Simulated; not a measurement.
Bader charge (e) of the atoms of the slab's upper half, from the top down, for a constructed model of the (0001) surface of hcp Mg, a layer of Au in place of the second plane (bottom of the slab: a bare face, its two planes held).

Method: PBE (plane waves to 420 eV, PAW).

Model: 6-atom slab, 12.9 Å thick at the start, 13x13x1 mesh, Fermi-Dirac 0.1 eV, dipole correction, 2 atoms held, the rest relaxed; held to the start's symmetry, so lower structures may exist; no spin, no spin-orbit, no U. It is one candidate, not shown to be the stable structure of the face.

The atoms and their depths (Å) are Mg6 0.00, Au5 2.12, Mg4 4.21. Give the Bader charge (e) of each.

Mg6 1.03, Au5 -2.00, Mg4 1.01.
